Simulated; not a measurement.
Consider Cu3N (space group Pm-3m, No. 221; a = 3.7209 Å). Axes: x, y, z lie along the cube axes.

All numbers come from plane-wave PAW DFT at the LDA level (unnamed code 420 eV), scalar-relativistic without spin-orbit coupling.

Before the change:

The shortest interatomic distance is 1.860 Å and the pressure is 0.0 GPa.

Perturbation: the cell is stretched by 3.00 % along z with no lateral relaxation; the atoms relax in the strained cell.

Task: What happens to the shortest interatomic distance?

Result: The shortest interatomic distance remains 1.860 Å.

Task: How does this affect the pressure?

Result: The pressure (mean of the normal stresses, compression positive) goes from zero to -3.9 GPa.

Stability against distortions was not tested. All final runs are without spin polarisation.
